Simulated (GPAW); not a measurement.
How a calculation on CsCdN3O6 (R3, 11 atoms in the cell) responds to its settings

```xyz
11
Lattice="3.9599 2.2863 3.2070 -3.9599 2.2863 3.2070 0.0000 -4.5725 3.2070" Properties=species:S:1:pos:R:3 pbc="T T T"
Cs     0.0000     0.0000     4.2840
Cd     0.0000     0.0000     9.4312
N      0.1010     1.9127     7.7510
N     -1.7070    -0.8689     7.7510
N      1.6059    -1.0438     7.7510
O      2.0300    -0.3708     6.7841
O     -0.6939     1.9434     6.7841
O     -1.3361    -1.5727     6.7841
O      0.9983    -3.0535     4.7197
O      2.1453     2.3913     4.7197
O     -3.1435     0.6622     4.7197
```

Base run A: LDA (Perdew-Wang 92), GPAW PAW datasets LDA (gpaw-data 1.0.1) in GPAW, self-consistent single point.

Its settings: mode = pw; ecut = 950 eV; xc = LDA; kpts = 3 3 3; mesh shift (steps) = 0 0 0; occupations.name = fermi-dirac; occupations.width = 0 eV; nbands = -6; convergence.forces = 0.001 eV/Å; convergence.bands = -4; symmetry.symmorphic = false; symmetry.tolerance = 0.0005; maxiter = 120.

The starting cell comes from a database of computed structures (which also holds hypothetical and non-ambient phases and stackings), without a prior relaxation at this level. In the base run, forces exceed 1 eV/Å.

Runs:
- B: xc: LDA → PBEsol; potentials: GPAW PAW datasets PBEsol (made by gpaw-setup) [PBEsol]
- C: xc: LDA → BLYP; potentials: GPAW PAW datasets BLYP (made by gpaw-setup) [BLYP]
- D: xc: LDA → MGGA_X_R2SCAN+MGGA_C_R2SCAN; potentials: GPAW PAW datasets PBE (gpaw-data 1.0.1) [r2SCAN]
- E: xc: LDA → vdW-DF2 (libvdwxc); potentials: GPAW PAW datasets PBE (gpaw-data 1.0.1) [vdW-DF2]
- F: xc: LDA → vdW-DF-cx (libvdwxc); potentials: GPAW PAW datasets PBE (gpaw-data 1.0.1) [vdW-DF-cx]

| run | largest force (eV/Å) | gap on the mesh (eV) |
|---|---|---|
| A | 1.310 | 2.305 |
| B | 0.799 | [?] |
| C | 0.083 | 2.444 |
| D | 0.960 | [?] |
| E | 0.427 | 2.456 |
| F | 0.416 | [?] |

**Question.** Complete the blanks.

**Answer.** 
- B, gap on the mesh (eV): 2.375
- D, gap on the mesh (eV): 2.821
- F, gap on the mesh (eV): 2.420

Left out of this page: 3 runs of the series held back from this collection.
